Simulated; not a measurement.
Starting structure for Pt on the 1x1 (10-10) surface of wurtzite GaN (cut with top plane Ga + N), one in a 2x1 cell, started at the site 'hollow Ga-Ga-N-N'.

Host crystal: wurtzite GaN, with a band gap (PBE, scalar-relativistic without spin-orbit coupling).

```xyz
33
Lattice="6.4370 0.0000 0.0000 0.0000 5.2431 0.0000 0.0000 0.0000 28.5000" Properties=species:S:1:pos:R:3 pbc="T T T"
Ga     1.6092     5.3905     9.8846
Ga     4.8277     5.3905     9.8846
N      1.6092     1.9573     9.6229
N      4.8277     1.9573     9.6229
Ga     0.0000     2.5832    10.4285
Ga     3.2185     2.5832    10.4285
N      0.0000     4.5528    10.5107
N      3.2185     4.5528    10.5107
Ga     0.0000     5.2433    12.4420
Ga     3.2185     5.2433    12.4420
N      0.0000     1.9626    12.3899
N      3.2185     1.9626    12.3899
Ga     1.6092     2.5945    13.2937
Ga     4.8277     2.5945    13.2937
N      1.6092     4.5739    13.3201
N      4.8277     4.5739    13.3201
Ga     1.6092     5.2160    15.2063
Ga     4.8277     5.2160    15.2063
N      1.6092     1.9523    15.1799
N      4.8277     1.9523    15.1799
Ga     0.0000     2.6217    16.0580
Ga     3.2185     2.6217    16.0580
N      0.0000     4.5842    16.1101
N      3.2185     4.5842    16.1101
Ga     0.0000     5.2047    18.0715
Ga     3.2185     5.2047    18.0715
N      0.0000     1.9312    17.9893
N      3.2185     1.9312    17.9893
Ga     1.6092     2.7690    18.6154
Ga     4.8277     2.7690    18.6154
N      1.6092     4.5788    18.8771
N      4.8277     4.5788    18.8771
Pt     0.1706     3.5680    20.6970
```

Computed with PBE (plane waves to 420 eV, PAW).

Set-up: 33 atoms, 9.3 Å thick at the start under the adsorbate (thin: gaps and levels are the slab's own); mesh 3x4x1; 0.01 eV smearing; dipole correction on; 16 atoms held, the rest relaxed; no symmetry held; spin-polarised, no spin-orbit, no U, no dispersion correction. Held atoms (counted from 1): 1, 2, 3, 4, 5, 6, 7, 8, 9, 10, 11, 12, 13, 14, 15, 16.

Q: Which atoms move most when this structure relaxes, how far, and what energy is gained?

A: the energy falls by 1.41 eV. The run ends with a moment of 0.0 μB a cell. At the end it is bonded to Ga + N. In PBE it is, or lies within 0.03 eV of, the lowest of the starts that converged. Moves over a fifth of the largest (Å, atoms counted from 1):

| atom | Δx | Δy | Δz |
|---|---|---|---|
| Pt33 | 1.43 | 0.49 | -0.01 |

Path of the relaxation:

```tsv
step	E − E_final (eV)
1	1.409
3	0.611
4	0.505
6	0.274
7	0.162
9	0.016
10	0.001
12	0.000
```
